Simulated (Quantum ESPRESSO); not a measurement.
Output of a Quantum ESPRESSO run (abridged):

```
     Message from routine setup:
     using ibrav=0 with symmetry is DISCOURAGED, use correct ibrav instead
     G-vector sticks info
     --------------------
     sticks:   dense  smooth     PW     G-vecs:    dense   smooth      PW
     Sum        2839    1417    409               104173    36795    5625

     bravais-lattice index     =            0
     lattice parameter (alat)  =      11.3167  a.u.
     unit-cell volume          =    1077.1941 (a.u.)^3
     number of atoms/cell      =            8
     number of atomic types    =            2
     number of electrons       =       104.00
     number of Kohn-Sham states=           62
     kinetic-energy cutoff     =      40.0000  Ry
     charge density cutoff     =     320.0000  Ry
     scf convergence threshold =      1.0E-10
     mixing beta               =       0.7000
     number of iterations used =            8  plain     mixing
     Exchange-correlation= SLA  PW   PSX  PSC
                           (   1   4  10   8   0   0   0)

     crystal axes: (cart. coord. in units of alat)
               a(1) = (   1.000000   0.000000   0.000000 )
               a(2) = (  -0.500000   0.866025   0.000000 )
               a(3) = (   0.000000   0.000000   0.858226 )

     reciprocal axes: (cart. coord. in units 2 pi/alat)
               b(1) = (  1.000000  0.577350 -0.000000 )
               b(2) = (  0.000000  1.154701  0.000000 )
               b(3) = (  0.000000 -0.000000  1.165194 )

     ./hf_pbesol_v1.uspp.F.UPF
     Pseudo is Ultrasoft + core correction, Zval = 12.0
     Using radial grid of  921 points,  8 beta functions with:
     Q(r) pseudized with  6 coefficients,  rinner =    1.200   1.200   1.200
                                                       1.200   1.200   1.200
                                                       1.200

     ./pt_pbesol_v1.4.uspp.F.UPF
     Pseudo is Ultrasoft + core correction, Zval = 16.0
     Using radial grid of  985 points,  6 beta functions with:
     Q(r) pseudized with  8 coefficients,  rinner =    1.300   1.300   1.300
                                                       1.300   1.300

     atomic species   valence    mass     pseudopotential
     Hf               12.00   178.49000     Hf( 1.00)
     Pt               16.00   195.08400     Pt( 1.00)

     24 Sym. Ops., with inversion, found (12 have fractional translation)

   Cartesian axes

     site n.     atom                  positions (alat units)
         1        Hf     tau(   1) = (   0.2575875   0.1487182   0.6436696  )
         2        Hf     tau(   2) = (   0.2424125   0.7173072   0.2145565  )
         3        Hf     tau(   3) = (   0.0000000   0.2974364   0.2145565  )
         4        Hf     tau(   4) = (   0.5000000   0.5685890   0.6436696  )
         5        Hf     tau(   5) = (   0.7424125   0.1487182   0.6436696  )
         6        Hf     tau(   6) = (  -0.2424125   0.7173072   0.2145565  )
         7        Pt     tau(   7) = (   0.5000000   0.2886751   0.2145565  )
         8        Pt     tau(   8) = (  -0.0000000   0.5773503   0.6436696  )

     number of k points=    12  Gaussian smearing, width (Ry)=  0.0073
                       cart. coord. in units 2pi/alat
        k(    1) = (   0.0000000   0.0000000   0.0000000), wk =   0.0312500
        k(    2) = (   0.0000000   0.0000000   0.2912985), wk =   0.0625000
        k(    3) = (   0.0000000   0.0000000  -0.5825970), wk =   0.0312500
   [... 9 lines left out ...]

     Dense  grid:   104173 G-vectors     FFT dimensions: (  72,  72,  60)

     Smooth grid:    36795 G-vectors     FFT dimensions: (  45,  45,  40)

     Initial potential from superposition of free atoms

     starting charge      91.0000, renormalised to     104.0000

     negative rho (up, down):  1.162E+00 0.000E+00

     Self-consistent Calculation

     iteration #  1     ecut=    40.00 Ry     beta= 0.70
     Davidson diagonalization with overlap
     ethr =  1.00E-02,  avg # of iterations =  2.0

     negative rho (up, down):  9.404E-01 0.000E+00

     total energy              =   -1330.72665038 Ry
     estimated scf accuracy    <      71.08655878 Ry

     iteration #  2     ecut=    40.00 Ry     beta= 0.70
     Davidson diagonalization with overlap
     ethr =  1.00E-02,  avg # of iterations =  7.0

     negative rho (up, down):  7.044E-01 0.000E+00

     total energy              =   -1352.21394769 Ry
     estimated scf accuracy    <     182.61376774 Ry

     iteration #  3     ecut=    40.00 Ry     beta= 0.70
     Davidson diagonalization with overlap
     ethr =  1.00E-02,  avg # of iterations =  4.5

     negative rho (up, down):  8.915E-01 0.000E+00

     total energy              =   -1371.47751501 Ry
     estimated scf accuracy    <      10.38793028 Ry

   [... 11 blocks of this kind left out ...]

     iteration # 15     ecut=    40.00 Ry     beta= 0.70
     Davidson diagonalization with overlap
     ethr =  8.61E-13,  avg # of iterations =  3.4

     negative rho (up, down):  1.023E+00 0.000E+00

     total energy              =   -1372.53533999 Ry
     estimated scf accuracy    <          1.4E-10 Ry

     iteration # 16     ecut=    40.00 Ry     beta= 0.70
     Davidson diagonalization with overlap
     ethr =  1.38E-13,  avg # of iterations =  3.7

     negative rho (up, down):  1.023E+00 0.000E+00

     End of self-consistent calculation

          k = 0.0000 0.0000 0.0000 (  4591 PWs)   bands (ev):

   -45.3102 -45.2611 -45.2298 -45.2298 -45.2061 -45.2061 -36.4597 -36.4588
   -36.4576 -36.4576 -36.4568 -36.4568 -14.5428 -14.3985 -14.3402 -14.2075
   -14.2075 -14.1575 -14.1575 -14.0537 -14.0537 -13.8005 -13.7594 -13.7594
   -13.7137 -13.6057 -13.5035 -13.5035 -13.4959 -13.4959   8.4449  11.3552
    11.9706  11.9706  12.0064  12.0064  12.0696  12.2304  12.2304  12.3020
    13.4118  13.4118  13.7274  14.1926  15.1001  15.3098  15.3098  15.7245
    15.7245  16.4046  16.5148  16.5200  16.5200  16.8085  17.3408  17.3408
    17.3969  17.3969  17.8692  17.8692  17.9799  21.1744

          k = 0.0000 0.0000 0.2913 (  4616 PWs)   bands (ev):

   -45.3031 -45.2684 -45.2264 -45.2264 -45.2095 -45.2095 -36.4594 -36.4589
   -36.4575 -36.4575 -36.4570 -36.4570 -14.5306 -14.4555 -14.2690 -14.2690
   -14.2165 -14.2089 -14.2089 -13.9378 -13.9378 -13.8015 -13.7727 -13.7552
   -13.7552 -13.6346 -13.5045 -13.5045 -13.4979 -13.4979   8.9621  11.1457
    11.5891  11.5891  11.8515  11.9932  11.9932  12.4956  12.7448  12.7448
    13.0785  13.0785  13.2227  14.0907  14.9422  15.7272  15.7272  15.8361
    15.8361  15.9958  16.2710  16.4910  16.4910  17.1833  17.1833  17.6932
    17.6932  17.9554  17.9554  17.9807  18.4573  20.5941

   [... 10 blocks of this kind left out ...]

     the Fermi energy is    16.3809 ev

!    total energy              =   -1372.53533999 Ry
     estimated scf accuracy    <          5.3E-12 Ry
     smearing contrib. (-TS)   =      -0.00260721 Ry
     internal energy E=F+TS    =   -1372.53273278 Ry

     The total energy is F=E-TS. E is the sum of the following terms:
     one-electron contribution =    -187.46821323 Ry
     hartree contribution      =     146.39699285 Ry
     xc contribution           =    -564.98052351 Ry
     ewald contribution        =    -766.48098890 Ry

     convergence has been achieved in  16 iterations

     negative rho (up, down):  1.023E+00 0.000E+00

     Forces acting on atoms (cartesian axes, Ry/au):

     atom    1 type  1   force =    -0.00033940   -0.00019596   -0.00000000
     atom    2 type  1   force =     0.00033940    0.00019596    0.00000000
     atom    3 type  1   force =     0.00000000   -0.00039191    0.00000000
     atom    4 type  1   force =     0.00000000    0.00039191    0.00000000
     atom    5 type  1   force =     0.00033940   -0.00019596    0.00000000
     atom    6 type  1   force =    -0.00033940    0.00019596    0.00000000
     atom    7 type  2   force =     0.00000000    0.00000000    0.00000000
     atom    8 type  2   force =    -0.00000000   -0.00000000    0.00000000

     Total force =     0.000960     Total SCF correction =     0.000005

     negative rho (up, down):  1.023E+00 0.000E+00
          total   stress  (Ry/bohr**3)                   (kbar)     P=      -61.12
  -0.00041248   0.00000000   0.00000000          -60.68        0.00        0.00
   0.00000000  -0.00041248   0.00000000            0.00      -60.68        0.00
  -0.00000000   0.00000000  -0.00042148           -0.00        0.00      -62.00

   JOB DONE.
```

Q: What input produced this log?

A: Other spellings and defaults could give the same log, and not every line can be read from it. The input that was run (DFT, PBEsol, plane waves, GBRV 1.5 ultrasoft (PBESOL) pseudopotentials):

```fortran
&control
 calculation = 'scf'
 outdir = './tmp'
 pseudo_dir = './'
 tprnfor = .true.
 tstress = .true.
/
&system
 ibrav = 0
 celldm(1) = 11.316718912
 nat = 8
 ntyp = 2
 ecutwfc = 40
 ecutrho = 320
 occupations = 'smearing'
 smearing = 'gaussian'
 degauss = 0.0073499
/
&electrons
 conv_thr = 1e-10
/
ATOMIC_SPECIES
Hf   178.4900  hf_pbesol_v1.uspp.F.UPF
Pt   195.0840  pt_pbesol_v1.4.uspp.F.UPF
ATOMIC_POSITIONS crystal
Hf    0.343450000    0.171725000    0.750000000
Hf    0.656550000    0.828275000    0.250000000
Hf    0.171725000    0.343450000    0.250000000
Hf    0.828275000    0.656550000    0.750000000
Hf    0.828275000    0.171725000    0.750000000
Hf    0.171725000    0.828275000    0.250000000
Pt    0.666666667    0.333333333    0.250000000
Pt    0.333333333    0.666666667    0.750000000
K_POINTS automatic
4 4 4  0 0 0
CELL_PARAMETERS alat
   1.000000000     0.000000000     0.000000000
  -0.500000000     0.866025404     0.000000000
   0.000000000     0.000000000     0.858226151
```

The starting cell comes from a database of computed structures (which also holds hypothetical and non-ambient phases and stackings), without a prior relaxation at this level. Spin polarisation is off. With a pressure of about -6 GPa the cell is away from its equilibrium volume at this level.
